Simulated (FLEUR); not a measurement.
A self-consistent single point of Hf (P-3m1, 2 atoms in the cell) with FLEUR.

Method: PBE, all-electron FLAPW (FLEUR), scalar-relativistic valence.

```yaml
crystal:
  lattice:
    - [1.60298, -2.77643, 0.00000]
    - [1.60298, 2.77643, 0.00000]
    - [0.00000, 0.00000, 5.07525]
  atoms:
    - { symbol: Hf, position: [0.33333, 0.66667, 0.25985] }
    - { symbol: Hf, position: [0.66667, 0.33333, 0.75000] }
```

Reference input (self-consistent single point, DFT, PBE, all-electron FLAPW (FLEUR), scalar-relativistic valence): Kmax = 4 1/bohr; GmaxXC = 20 1/bohr; xcFunctional = pbe; jspins = 1; l_soc = F; mode = hist; fermiSmearingEnergy = 0.00367493 Htr; mesh (inpgen div1-3) = 6 6 3; inpgen gamma flag = true; Gmax = 20 1/bohr; numbands = 0; maxIterBroyd = 40. This run's input differs from it in these lines:

```diff
@@ -14,3 +14,3 @@
 &comp jspins=1 /
-&kpt div1=6 div2=6 div3=3 gamma=t /
+&kpt div1=4 div2=4 div3=3 gamma=t /
 &end /
@@ -34,3 +34,3 @@
    <cell>
-      <bzIntegration valenceElectrons="52.0" mode="hist" fermiSmearingEnergy="0.00367493">
+      <bzIntegration valenceElectrons="52.0" mode="hist" fermiSmearingEnergy="0.00073499">
          <kPointListSelection listName="default-1"/>
```

Output (repeated stretches shortened):

```
      Welcome to FLEUR        (www.flapw.de)
      MaX-Release 8.1          (www.max-centre.eu)

 ========== k-point set info ==========
 Selected k-point list: default-1
 k-point list type: mesh
 4 x 4 x 3
 Number of k points: 9

 ------------Calculation Setup---------------------------
           1           3           9
 Number of basis functions:          398
 Instability in determination of fermi-level,
 doubled temperature broading to continue
 Instability in determination of fermi-level,
 doubled temperature broading to continue
 Instability in determination of fermi-level,
 doubled temperature broading to continue
 Instability in determination of fermi-level,
 doubled temperature broading to continue
 Instability in determination of fermi-level,
 doubled temperature broading to continue
 Instability in determination of fermi-level,
 doubled temperature broading to continue
 Instability in determination of fermi-level,
 doubled temperature broading to continue
 Instability in determination of fermi-level,
 doubled temperature broading to continue
 Instability in determination of fermi-level,
 doubled temperature broading to continue
 Instability in determination of fermi-level,
 doubled temperature broading to continue
 Instability in determination of fermi-level,
 doubled temperature broading to continue
 Instability in determination of fermi-level,
 doubled temperature broading to continue
 Instability in determination of fermi-level,
 doubled temperature broading to continue
 Instability in determination of fermi-level,
 doubled temperature broading to continue
 Instability in determination of fermi-level,
 doubled temperature broading to continue
 Instability in determination of fermi-level,
 doubled temperature broading to continue
 Instability in determination of fermi-level,
 doubled temperature broading to continue
 Instability in determination of fermi-level,
 doubled temperature broading to continue
 Instability in determination of fermi-level,
 doubled temperature broading to continue
 Instability in determination of fermi-level,
 doubled temperature broading to continue
 Instability in determination of fermi-level,
 doubled temperature broading to continue
**************FLEUR-Error*****************
Error message: Determination of fermi-level did not converge
Error occurred in subroutine: ef_newton
Hint: change temp. broad., set gauss = T, or use finer k mesh
Error from PE:0/1
 Last known location:
```

The program stopped with an error. 

The starting cell has typed, rounded lattice constants, without a prior relaxation at this level. Its lattice was rescaled by up to half a per cent. One atom was moved a little off its site on purpose. Values depend on the basis (sphere radii, cutoffs, local orbitals), which need not be converged.
